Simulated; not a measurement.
# Several settings converged on a (001) slab of Li2ZrN2 (cut from a parent of space group no. 164; 10 atoms in the cell)

```
CELL_PARAMETERS angstrom
      3.28815     0.00000     0.00000
     -1.64407     2.84762     0.00000
      0.00000     0.00000    23.63112
ATOMIC_POSITIONS crystal
  Li 0.66667 0.33333 0.47315
  Li 0.33333 0.66667 0.29622
  Zr 0.00000 0.00000 0.38468
  N  0.66667 0.33333 0.33323
  N  0.33333 0.66667 0.43614
  Li 0.66667 0.33333 0.70378
  Li 0.33333 0.66667 0.52685
  Zr 0.00000 0.00000 0.61532
  N  0.66667 0.33333 0.56386
  N  0.33333 0.66667 0.66677
```

Base method: PBEsol, default PAW files made with PBE (plane waves).

Base settings: basis.ecutwfc = 420 eV; kpoints.mp_grid.grid = 8 8 1; hamiltonian.xc = pbesol; hamiltonian.pseudopotentials = {kind: paw} (the program's default PAW files); scf.occupations.method = fermi_dirac; scf.occupations.width = 0.02 eV.

The count of work is k-points × plane waves × bands × iterations; it is no time. 

**The vacuum**

The mesh stays at the base's, so the ladder's end is converged at best in this setting alone.

Only quantities that move along the ladder and can be compared are tabulated.

| vacuum between outermost atoms (Å) | free energy less the last step's (meV/atom) | largest difference of a force vector from the last step's (eV/Å) | gap on the mesh (eV) | count of work / last |
|---|---|---|---|---|
| 3.0 | -8.54 | 0.133 | 1.221 | 0.28 |
| 4.0 | -2.04 | 0.059 | 0.810 | 0.34 |
| 5.0 | -0.21 | 0.014 | 0.777 | 0.37 |
| 6.0 | 0.12 | 0.006 | 0.878 | 0.44 |
| 7.0 | 0.13 | 0.005 | 0.963 | 0.42 |
| 8.0 | 0.06 | 0.003 | 1.028 | 0.44 |
| 10.0 | 0.01 | 0.001 | 1.135 | 0.50 |
| 12.0 | 0.01 | 0.000 | 1.201 | 0.61 |
| 14.0 | -0.01 | 0.000 | 1.230 | 0.66 |
| 17.0 | -0.02 | 0.000 | 1.244 | 0.67 |
| 20.0 | 0.00 | 0.001 | 1.247 | 0.75 |
| 25.0 | -0.01 | 0.000 | 1.248 | 0.87 |
| 30.0 | 0.00 | 0.000 | 1.248 | 1.0 |

Smallest vacuum between outermost atoms (Å) that holds the free energy within 1 meV/atom of the last step, with all finer ones: 5.0, at 0.37 of the last step's count of work; the step before is off by 2.0 meV/atom.

Smallest vacuum between outermost atoms (Å) that holds the forces within 0.02 eV/Å of the last step, with all finer ones: 5.0, at 0.37 of the last step's count of work; the step before is off by 0.059 eV/Å.

Smallest vacuum between outermost atoms (Å) that holds the gap on the mesh within 0.01 eV of the last step, with all finer ones: 17.0; the step before is off by 0.018 eV.

**The plane-wave cutoff**

The mesh stays at the base's, so the ladder's end is converged at best in this setting alone.

Only quantities that move along the ladder and can be compared are tabulated.

```csv
basis.ecutwfc,free energy less the last step's (meV/atom),largest difference of a force vector from the last step's (eV/Å),gap on the mesh (eV),count of work / last
210 eV,1276.58,0.539,1.152,0.15
250 eV,487.74,0.022,1.224,0.18
295 eV,141.54,0.132,1.209,0.23
355 eV,21.89,0.007,1.225,0.30
420 eV,2.20,0.000,1.230,0.40
505 eV,0.25,0.000,1.230,0.51
630 eV,0.09,0.000,1.230,0.65
840 eV,0.00,0.000,1.230,1.0
```

Coarsest basis.ecutwfc that holds the free energy within 2 meV/atom of the last step, with all finer ones: 505 eV; the step before is off by 2.2 meV/atom.

Coarsest basis.ecutwfc that holds the gap on the mesh within 0.01 eV of the last step, with all finer ones: 355 eV, at 0.30 of the last step's count of work; the step before is off by 0.021 eV.

Coarsest basis.ecutwfc that holds the forces within 0.005 eV/Å of the last step, with all finer ones: 420 eV, at 0.40 of the last step's count of work; the step before is off by 0.007 eV/Å.

On the base run: the starting cell comes from a database of computed structures (which also holds hypothetical and non-ambient phases and stackings), without a prior relaxation at this level. The slab is cut from that crystal, and its faces are unrelaxed. Its lattice was rescaled by up to half a per cent. Spin polarisation is off, though cut faces can carry moments; a gap of a slab can lie between surface states.

Left out of this page: 1 run of the series outside the window shown, repeating another row's setting, or not comparable.

Keys are those of the program.
